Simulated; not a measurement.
# Worked sum: formation energy of GaSb (Imm2) from the elements

Subject: the formation energy of GaSb (Imm2) from the elements. Reaction: Ga (Cmce) + Sb (R-3m) → GaSb (Imm2). Negative: the products are lower in energy. The value is per atom of the solid.

GaSb (Imm2), 4 atoms in the cell: zinc-blende GaSb under an orthorhombic strain, not a phase of its own, with the lattice held at the given values. Conventional cell: a = 4.2189 Å, b = 4.4906 Å, c = 6.3507 Å, α = 90.00°, β = 90.00°, γ = 90.00°.

Method: PAW, neutral cells at 0 K with nuclei at rest, on structures from PBE+D3(BJ). The program runs with its default PAW set. Other levels take these structures. The lattices are those relaxed with PBE+D3(BJ) or held as stated, so at other levels the solids can be strained, which adds to the spread. The r2SCAN runs included a D4 dispersion term, which is taken off here; the RPBE runs had none. Spin-orbit coupling is left out.

Total energies of the cells in eV, at zero smearing width. They compare only within one column; the weights balance every element.

```csv
cell,atoms,weight,r2SCAN,RPBE
GaSb (Imm2),4,+2,-20579.61537,-20564.25917
Ga (Cmce),4,−1,-15161.07055,-15154.31968
Sb (R-3m),2,−2,-12998.22837,-12986.30524
```

r2SCAN: 2 × (-20579.61537) − (-15161.07055) − 2 × (-12998.22837) = -1.703 eV; dividing by 8 atoms gives -0.21 eV/atom.

RPBE: 2 × (-20564.25917) − (-15154.31968) − 2 × (-12986.30524) = -1.588 eV; dividing by 8 atoms gives -0.20 eV/atom.

What follows from the r2SCAN value: A formula unit of GaSb has 2 atoms, so in this strained cell it forms with -0.2129 × 2 = -0.426 eV, or -41.1 kJ/mol at 96.485 kJ/mol per eV.
